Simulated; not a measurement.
A run: CdS with a change (strain tensor (xx, yy, zz, yz, xz, xy) = (−0.37, −1.97, −0.45, −1.13, −0.26, −0.95) %); the program, PBE, PAW, cutoff 420 eV, no spin-orbit coupling.

Input:

Input:
```yaml
crystal:
  lattice:
    - [4.1810363163, -0.039657526, -0.0107012372]
    - [-2.1248625831, 3.5825631361, -0.0357173182]
    - [-0.0174139086, -0.0771675165, 6.7982533326]
  atoms:
    - { symbol: Cd, position: [0.6666666667, 0.3333333333, 0.0008842938] }
    - { symbol: Cd, position: [0.3333333333, 0.6666666667, 0.5008842938] }
    - { symbol: S, position: [0.6666666667, 0.3333333333, 0.6243157062] }
    - { symbol: S, position: [0.3333333333, 0.6666666667, 0.1243157062] }
basis: { ecutwfc: 420, ecutrho_ratio: 4, xc_grid: 2, fft_grid_basis: typed }
kpoints: { mp_grid: { grid: [9, 9, 5] } }
hamiltonian:
  xc: pbe
  dispersion: none
  pseudopotentials: { kind: paw }
scf: { occupations: { method: fermi_dirac, width: 0.05 }, convergence: { dr2_threshold: 0.0000000004 } }
relax: { f_tol: 0.005, max_steps: 50 }
output: { forces: true, stress: true }
checkpoint: { write: state.ck, write_every: 1000 }
```

Output (explanatory and most iteration lines left out):

```
Relaxation: its limit of steps is 50 (relax.max_steps)
Pseudopotential: Cd, paw, valence charge 20
Pseudopotential: S, paw, valence charge 6
Crystal: 4 atoms, lattice volume = 101.243 Å³
Basis set: ecut = 420 eV, 1955 PW (Γ), exchange–correlation on 60×60×96 points (8 copies of the dense FFT grid, shifted against one another)
Bands: 32, of which v1, the nominal top of the filled ones, is band 26 counted from 1 (25 counted from 0)
Symmetry: 1 space group operations
Space group: P1 (ITA 1), of the structure as read, at distance tolerance 4.7e-5 Å
k-points: 203 of 405 (time reversal used)
Functional: x = pbe(κ = 0.804, μ = 0.2195149727645171), c = pbe(β = 0.06672455060314922)
SCF iter   1: F=—  HF=-18315.633721 eV  |F-HF|=—  |Δ(HF+E_count)|=         —  Δρ=6.14e-4  dr2=4.82e-4  ethr=1.77e-3  ⟨swp⟩=6.0  Hψ=26061  notcnv=0
SCF iter   2: F=—  HF=-18315.635261 eV  |F-HF|=—  |Δ(HF+E_count)|=   1.54e-3  Δρ=3.25e-4  dr2=1.34e-4  ethr=9.26e-7  ⟨swp⟩=2.9  Hψ=13967  notcnv=0
SCF 1 converged in 8 iterations: F = -18315.635400 eV  dr2 = 4.90e-11
relax step   1: F+E_penalty+E_count = -18315.63540036 eV  Δ(F+E_penalty+E_count) = +0.000e0 eV  max|allowed force component| = 2.041e-1 eV/Å  Δτ_max = 0.0000 Å  (8 SCF iters, accepted)
Crystal: 4 atoms, lattice volume = 101.243 Å³
SCF iter   1: F=—  HF=-18315.641650 eV  |F-HF|=—  |Δ(HF+E_count)|=         —  Δρ=1.22e-3  dr2=8.74e-4  ethr=1.54e-6  ⟨swp⟩=2.2  Hψ=22401  notcnv=0  defer=359
SCF iter   2: F=—  HF=-18315.641596 eV  |F-HF|=—  |Δ(HF+E_count)|=   5.32e-5  Δρ=6.89e-4  dr2=2.97e-4  ethr=1.54e-6  ⟨swp⟩=1.0  Hψ=6137  notcnv=0  defer=359
SCF 2 converged in 7 iterations: F = -18315.641671 eV  dr2 = 3.47e-10
relax step   2: F+E_penalty+E_count = -18315.64167079 eV  Δ(F+E_penalty+E_count) = -6.270e-3 eV  max|allowed force component| = 6.125e-2 eV/Å  Δτ_max = 0.0293 Å  (7 SCF iters, accepted)
Crystal: 4 atoms, lattice volume = 101.243 Å³
SCF iter   1: F=—  HF=-18315.642279 eV  |F-HF|=—  |Δ(HF+E_count)|=         —  Δρ=4.48e-4  dr2=1.23e-4  ethr=1.38e-6  ⟨swp⟩=3.4  Hψ=16010  notcnv=0  defer=358
SCF iter   2: F=—  HF=-18315.642251 eV  |F-HF|=—  |Δ(HF+E_count)|=   2.83e-5  Δρ=2.29e-4  dr2=2.89e-5  ethr=2.37e-7  ⟨swp⟩=2.1  Hψ=10572  notcnv=0  defer=358
SCF 3 converged in 7 iterations: F = -18315.642325 eV  dr2 = 1.49e-10
relax step   3: F+E_penalty+E_count = -18315.64232503 eV  Δ(F+E_penalty+E_count) = -6.542e-4 eV  max|allowed force component| = 1.009e-3 eV/Å  Δτ_max = 0.0069 Å  (7 SCF iters, accepted)
SCF converged after 7 iterations
Free energy (F): -18315.642325 eV
Internal energy: -18315.642325 eV  (E = F + TS)
E sigma→0 (E₀):  -18315.642325 eV
Entropy (-TS):   -0.000000 eV (-0.000 meV/atom)
Fermi energy:    7.265122 eV
--- Forces (eV/Å), atoms counted from 1 ---
  atom   1  Cd    -0.00100864     0.00054614    -0.00040098
  atom   2  Cd     0.00084800    -0.00084296     0.00053632
  atom   3  S     -0.00009030     0.00028326    -0.00068617
  atom   4  S      0.00025130     0.00001553     0.00055120
--- Stress (GPa, compression-positive) ---
        1.430234       0.307456       0.061668
        0.307456       1.925546       0.306685
        0.061668       0.306685       1.346064
  P = ⅓ Tr σ = 1.5673 GPa (15.673 kbar)
--- Relaxed structure (3 steps of the walk, 3 accepted, 0 SCFs on fresh bases) ---
  atoms:
    - { symbol: Cd, position: [0.6649427460837539, 0.3303159353331879, -1.7218173515353395e-5] }
    - { symbol: Cd, position: [0.33152223270692033, 0.6646634778510709, 0.4999849432634226] }
    - { symbol: S, position: [0.665958959558523, 0.3412447978709758, 0.6252723987968549] }
    - { symbol: S, position: [0.33757606165080273, 0.663775788944765, 0.1251598761132379] }
```

No phonon test of stability was made. The cell was made from CdS in the wurtzite structure (space group P6_3mc, No. 186) by this change: strain tensor (xx, yy, zz, yz, xz, xy) = (−0.37, −1.97, −0.45, −1.13, −0.26, −0.95) %.
